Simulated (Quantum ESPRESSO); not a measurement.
**σyy against uniaxial strain in zinc-blende GaSb (space group 216): C12 (Quantum ESPRESSO, PBEsol)**

```
CELL_PARAMETERS angstrom
      0.00000     3.05631     3.05631
      3.01047     0.00000     3.05631
      3.01047     3.05631     0.00000
ATOMIC_POSITIONS crystal
  Ga 0.00000 0.00000 0.00000
  Sb 0.75000 0.75000 0.75000
```

Method: PBEsol, GBRV 1.5 ultrasoft (PBESOL) pseudopotentials (plane waves; Quantum ESPRESSO). Settings: ecutwfc = 65 Ry; ecutrho = 325 Ry; occupations = smearing; smearing = fermi-dirac; degauss = 0.000734986 Ry; potentials = {Ga: ga_pbesol_v1.4.uspp.F.UPF, Sb: sb_pbesol_v1.4.uspp.F.UPF}; K_POINTS = automatic 10 10 10 0 0 0; conv_thr = 1e-10 Ry. The cell above is the first row's. The rows stretch one cube axis (x) by the strain ε and hold the other two. Stress is positive in tension. In all rows fractional positions and the k mesh are held.

```
ε (%)  σyy (GPa)
-----  ---------
-1.5      -0.396
-1.0      -0.190
-0.5      -0.004
0.0        0.184
0.5        0.362
1.0        0.537
1.5        0.700
2.0            ?
```

Taking a parabola for σyy over the 7 complete rows: Least squares gives σyy = 0.1842 + 0.36486·ε - 0.01381·ε². Residuals (row less fit): -0.0018, 0.0045, -0.0023, -0.0002, -0.0012, 0.0018, -0.0004; standard error 0.0029 (degrees of freedom: 4). The slope at ε = 0, 0.36486 GPa per cent, gives C12 ≈ 100 × 0.36486 = 36 GPa, for the static lattice.

### Question
Estimate the missing σyy (ε = 2.0); what did the run itself give?

### Answer
σyy = 0.1842 + 0.36486 × 2.0 - 0.01381 × 2.0² = 0.8587 GPa. The calculation gives 0.854 GPa, 0.0047 GPa below the prediction (0.4 % of the range of σyy in the table). The row lies outside the fitted rows, so this is an extrapolation. From the scatter of the fitted rows alone, a prediction at this place has a standard error of 0.0053 GPa, so the miss is 0.9 times that.

Carrying the step between the two nearest rows on in a straight line would have given 0.863, off by 0.009; series whose last step already gives the withheld value aren't shown. The reference cell has the volume at which an earlier scan in this program and functional put its minimum by a fit. The runs keep the symmetry of the cell, so they don't test it for distortions. The unstrained cell stands at a pressure of -0.18 GPa, and the constants belong to that pressure. By symmetry this strain leaves no force on the atoms; the largest in the rows is 0.000 eV/Å. Spin-orbit coupling is off. Cutoffs and mesh are single choices, not tested for convergence of this quantity. Series with a scatter that would blur these digits, or in which a gap closes, are not shown. Strain series were run only where this level's volume lies within 10 % of a first guess from the measured size.
